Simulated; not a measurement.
# Response to strain in NaI

The parent structure is NaI in the rock salt structure (space group Fm-3m, No. 225; a = 6.529 Å). Axes: x, y, z lie along the cube axes.

Strains are applied to the cell and any free atomic positions relax; under biaxial strain the out-of-plane vector relaxes too.

Level of theory: plane-wave PAW DFT at the PBE level (unnamed code 420 eV), without spin-orbit coupling.

Notes on the quantities. energy relative to the base: free energy F; pressure: mean of the normal stresses, compression positive.

| variant | energy relative to the base | shortest interatomic distance | band gap | pressure |
|---|---|---|---|---|
| base | 0 meV/atom | 3.265 Å | 3.58 eV | 0.00 GPa |
| biaxial strain −1.23 %, plane normal [001], relaxed out of plane | +1.2 meV/atom | 3.224 Å | 3.61 eV | 0.30 GPa |
| biaxial strain −2.79 %, plane normal [110], relaxed out of plane | +5.1 meV/atom | 3.173 Å | 3.53 eV | 0.58 GPa |
| isotropic strain −3.64 % | +23 meV/atom | 3.146 Å | 3.89 eV | 2.19 GPa |
| isotropic strain +3.13 % | +13 meV/atom | 3.367 Å | 3.36 eV | -1.13 GPa |
| isotropic strain +5.36 % | +35 meV/atom | 3.439 Å | 3.23 eV | -1.64 GPa |
| uniaxial strain ε_xx = −0.92 % | +0.3 meV/atom | 3.234 Å | 3.60 eV | 0.15 GPa |
| uniaxial strain ε_yy = +0.80 % | +0.2 meV/atom | 3.265 Å | 3.55 eV | -0.12 GPa |
| uniaxial strain ε_zz = +1.76 % | +0.9 meV/atom | 3.265 Å | 3.52 eV | -0.24 GPa |
| tensor shear ε_yz = +1.14 % | +0.4 meV/atom | 3.265 Å | 3.53 eV | 0.00 GPa |

Spin-orbit coupling, missing from the scalar runs, can matter with I. No phonon test of stability was made.
